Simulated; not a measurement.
Input and output of a self-consistent single point for Mo2N (Imm2, 6 atoms in the cell) (unnamed code).

Computed with PBEsol, default PAW files made with PBE (plane waves; the unnamed code).

```xyz
6
Lattice="-2.1342 2.1342 3.9870 2.1342 -2.1342 3.9870 2.1342 2.1342 -3.9870" Properties=species:S:1:pos:R:3 pbc="T T T"
Mo     0.0000     2.1342     3.9330
Mo     0.0000     0.0000     1.8895
Mo     0.0000     0.0000     6.0845
Mo     0.0000     2.1342     0.1040
N      2.1342     0.0000     1.9935
N      0.0000     0.0000     3.9870
```

Reference input (self-consistent single point, DFT, PBEsol, plane waves, default PAW files made with PBE): basis.ecutwfc = 420 eV; kpoints.mp_grid.grid = 7 7 7; hamiltonian.xc = pbesol; hamiltonian.pseudopotentials = {kind: paw} (the program's default PAW files); scf.occupations.method = gaussian; scf.occupations.width = 0.1 eV. This run's input differs from it in these lines:

Unnamed-code input:
```diff
@@ -15,3 +15,3 @@
 kpoints:
-  mp_grid: { grid: [7, 7, 7] }
+  mp_grid: { grid: [14, 14, 14] }
 hamiltonian:
```

Log, with long lists cut:

```
SCF iter   1: F=—  HF=-20349.228193 eV  |F-HF|=—  |Δ(HF+E_count)|=         —  Δρ=1.17e-2  dr2=8.59e-2  ethr=1.77e-3  ⟨swp⟩=5.2  Hψ=61872  notcnv=0
all-band conjugate gradients solve this SCF's bands
preconditioner: auto → Kerker (q_TF=auto, 2.685 Å⁻¹)
SCF iter   2: F=—  HF=-20349.211919 eV  |F-HF|=—  |Δ(HF+E_count)|=   1.63e-2  Δρ=4.71e-3  dr2=1.30e-2  ethr=1.30e-4  ⟨swp⟩=1.5  Hψ=20943  notcnv=0  defer=1
SCF iter   3: F=—  HF=-20349.209182 eV  |F-HF|=—  |Δ(HF+E_count)|=   2.74e-3  Δρ=9.90e-4  dr2=4.45e-4  ethr=1.97e-5  ⟨swp⟩=2.0  Hψ=23438  notcnv=0  defer=1
SCF iter   4: F=—  HF=-20349.209122 eV  |F-HF|=—  |Δ(HF+E_count)|=   6.09e-5  Δρ=1.45e-4  dr2=9.08e-6  ethr=6.75e-7  ⟨swp⟩=2.0  Hψ=22995  notcnv=0  defer=1
SCF iter   5: F=—  HF=-20349.209119 eV  |F-HF|=—  |Δ(HF+E_count)|=   2.15e-6  Δρ=2.65e-5  dr2=5.72e-7  ethr=1.38e-8  ⟨swp⟩=2.3  Hψ=27879  notcnv=0  defer=1
SCF iter   6: F=-20349.209119 eV  HF=-20349.209119 eV  |F-HF|=1.24e-9  |Δ(HF+E_count)|=   7.54e-8  Δρ=4.01e-6  dr2=5.94e-9  ethr=1.52e-10  ⟨swp⟩=8.3  Hψ=65221  notcnv=0
SCF 1 converged in 6 iterations: F = -20349.209119 eV  dr2 = 5.94e-9
Free energy (F): -20349.209119 eV
Internal energy: -20349.186315 eV  (E = F + TS)
E sigma→0 (E₀):  -20349.197717 eV
Entropy (-TS):   -0.022804 eV (-3.801 meV/atom)
Fermi energy:    20.658728 eV
--- Forces (eV/Å), atoms counted from 1 ---
  atom   1  Mo     0.00000000     0.00000000    -0.34192775
  atom   2  Mo     0.00000000     0.00000000     0.32525525
  atom   3  Mo     0.00000000     0.00000000    -0.33570481
  atom   4  Mo     0.00000000     0.00000000    -0.14219219
  atom   5  N      0.00000000     0.00000000     0.48209422
  atom   6  N      0.00000000     0.00000000     0.01247727
--- Stress (GPa, compression-positive) ---
       -9.981563       0.000000       0.000000
        0.000000      -9.837629       0.000000
        0.000000       0.000000      -7.410281
  P = ⅓ Tr σ = -9.0765 GPa (-90.765 kbar)
  The stress holds the Pulay correction. Without it, at fixed plane waves, as pw.x and ABINIT print it: P = -9.3510 GPa
```

The run converged in 6 iterations. Against the reference run the free energy hardly moves (within 1 meV/atom), the pressure stays near -9.08 GPa while the zz stress (positive for compression) goes from -7.85 to -7.41 GPa and the largest force goes from 0.465 to 0.482 eV/Å. Forces on the Mo atoms change more: on atom 2 the force goes from 0.210 to 0.325 eV/Å.

The starting cell comes from a database of computed structures (which also holds hypothetical and non-ambient phases and stackings), without a prior relaxation at this level. Its lattice was rescaled by up to half a per cent. One atom (Mo, atom 1) was moved a little off its site on purpose, which lowers the symmetry from tetragonal to Imm2. Spin polarisation is off. With a pressure of about -9 GPa the cell is away from its equilibrium volume at this level. The unnamed code's pressure includes its estimate of the finite-basis (Pulay) stress.

Cost on one core of a shared machine: roughly 2 min.
